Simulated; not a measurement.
Unnamed-code run on a sheet of ZrS2 (3 atoms in the cell): relaxation of the atoms.

Computed with PBE (plane waves, PAW; the unnamed code).

The change in words: atoms moved at random; relax: default → atoms; relax.f_tol: default → 0.03 eV/Å. Reference geometry:
```xyz
3
Lattice="3.7105 0.0000 0.0000 -1.8553 3.2134 0.0000 0.0000 0.0000 16.9473" Properties=species:S:1:pos:R:3 pbc="T T T"
Zr     0.0000     0.0000     8.4737
S      0.0000     2.1423     9.9473
S      1.8553     1.0711     7.0000
```

Reference input (self-consistent single point, DFT, PBE, plane waves, default PAW files): basis.ecutwfc = 420 eV; kpoints.mp_grid.grid = 8 8 1; hamiltonian.xc = pbe; hamiltonian.pseudopotentials = {kind: paw} (the program's default PAW files); scf.occupations.method = gaussian; scf.occupations.width = 0.272 eV. This run's input differs from it in these lines:

Unnamed-code input:
```diff
@@ -6,5 +6,5 @@
   atoms:
-    - { symbol: Zr, position_ang: [0.000000, 0.000000, 8.473666] }
-    - { symbol: S, position_ang: [-0.000002, 2.142283, 9.947338] }
-    - { symbol: S, position_ang: [1.855272, 1.071140, 6.999994] }
+    - { symbol: Zr, position_ang: [0.016321, -0.012118, 8.478987] }
+    - { symbol: S, position_ang: [-0.014225, 2.130773, 9.917935] }
+    - { symbol: S, position_ang: [1.853178, 1.094768, 7.024076] }
 basis:
@@ -18,2 +18,4 @@
   occupations: { method: gaussian, width: 0.272 eV }
+relax:
+  f_tol: 0.03
 output:
```

Output, abridged:

```
   [... SCF lines of the steps left out ...]
relax step   1: F+E_penalty+E_count = -5992.63593510 eV  Δ(F+E_penalty+E_count) = +0.000e0 eV  max|allowed force component| = 1.631e-1 eV/Å  Δτ_max = 0.0000 Å  (7 SCF iters, dr2 threshold 2.25e-5 eV, accepted)
relax step   2: F+E_penalty+E_count = -5992.63774487 eV  Δ(F+E_penalty+E_count) = -1.810e-3 eV  max|allowed force component| = 1.929e-1 eV/Å  Δτ_max = 0.0401 Å  (6 SCF iters, dr2 threshold 1.66e-6 eV, accepted)
relax step   3: F+E_penalty+E_count = -5992.64054067 eV  Δ(F+E_penalty+E_count) = -2.796e-3 eV  max|allowed force component| = 4.676e-2 eV/Å  Δτ_max = 0.0166 Å  (6 SCF iters, dr2 threshold 2.33e-6 eV, accepted)
relax step   4: F+E_penalty+E_count = -5992.64114610 eV  Δ(F+E_penalty+E_count) = -6.054e-4 eV  max|allowed force component| = 4.118e-3 eV/Å  Δτ_max = 0.0131 Å  (7 SCF iters, accepted)
Free energy (F): -5992.641146 eV
Internal energy: -5992.641090 eV  (E = F + TS)
E sigma→0 (E₀):  -5992.641118 eV
Entropy (-TS):   -0.000056 eV (-0.019 meV/atom)
Fermi energy:    -1.368667 eV
--- Forces (eV/Å), atoms counted from 1 ---
  atom   1  Zr    -0.00253190     0.00179060    -0.00407360
  atom   2  S      0.00055435    -0.00057655    -0.00006558
  atom   3  S      0.00206254    -0.00127714     0.00410766
--- Stress (GPa, compression-positive) ---
       -0.346190       0.000528      -0.001717
        0.000528      -0.345713       0.000800
       -0.001717       0.000800      -0.004813
  P = ⅓ Tr σ = -0.2322 GPa (-2.322 kbar)
  The stress holds the Pulay correction. Without it, at fixed plane waves, as pw.x and ABINIT print it: P = -0.2376 GPa
--- Relaxed structure (4 steps of the walk, 4 accepted, 0 SCFs on fresh bases) ---
  F+E_penalty+E_count = -5992.64114610 eV   max|allowed force component| = 4.118e-3 eV/Å
  atoms:
    - { symbol: Zr, position: [9.609243527879103e-5, -0.0001319385101290427, 0.5000110207822942] }
    - { symbol: S, position: [0.333307471404029, 0.6667165251907907, 0.5847382042788507] }
    - { symbol: S, position: [0.6665975141706106, 0.3334154133193387, 0.4152507749388555] }
```

The run converged. 

Summary of the result:
- Free energy E − TS (on the zero of these files) = -5992.6411 eV
- Gap on the k-point mesh = 1.28 eV
- Pressure averaged over the cell with its vacuum = -0.23 GPa
- Largest force (vector length) = 0.005 eV/Å
- Relaxation steps = 4

The starting cell was generated: these elements placed on a structure prototype, without a prior relaxation; it need not be a known phase or ordering of this composition. Its lattice was rescaled in the plane by a random factor within 2.5 % of one. For this run, on top of that: atoms moved at random.

Cost on one core of a shared machine: roughly 60 s.
